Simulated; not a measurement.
**Response to strain in Ru**

The reference is Ru in the hcp (Mg type) structure (space group P6_3/mmc, No. 194; relaxed with 0.1 eV smearing).

```xyz
2
Lattice="2.7219 0.0000 0.0000 -1.3610 2.3572 0.0000 0.0000 0.0000 4.2940" Properties=species:S:1:pos:R:3 pbc="T T T"
Ru     0.0000     1.5715     3.2205
Ru     1.3610     0.7857     1.0735
```

Cartesian axes are those of the cell as printed.

Strains are applied to the cell and any free atomic positions relax; under biaxial strain the out-of-plane vector relaxes too; under stress the whole cell relaxes.

All numbers come from PBE, spin-orbit coupling left out.

Notes on the quantities. energy relative to the base: free energy F; pressure: mean of the normal stresses, compression positive.

```csv
change,energy relative to the base,pressure,shortest interatomic distance
base,0 meV/atom,0.0 GPa,266.1 pm
"biaxial strain +1.24 %, plane normal [001], relaxed out of plane",–,(withheld),266.1 pm
isotropic strain +0.77 %,(withheld),(withheld),268.1 pm
uniaxial strain ε_xx = −2.50 %,+16 meV/atom,(withheld),264.7 pm
uniaxial strain ε_xx = +5.75 %,+67 meV/atom,-14.1 GPa,267.1 pm
"uniaxial stress, 5 GPa tension along x",+2.4 meV/atom,–,265.7 pm
```

Problem. Complete the table.

Solution. 
- biaxial strain +1.24 %, plane normal [001], relaxed out of plane, pressure: -5.0 GPa
- isotropic strain +0.77 %, energy relative to the base: +6.9 meV/atom
- isotropic strain +0.77 %, pressure: -6.8 GPa
- uniaxial strain ε_xx = −2.50 %, pressure: 8.4 GPa

Beyond what the load breaks, stability against distortions was not tested. All final runs are without spin polarisation.
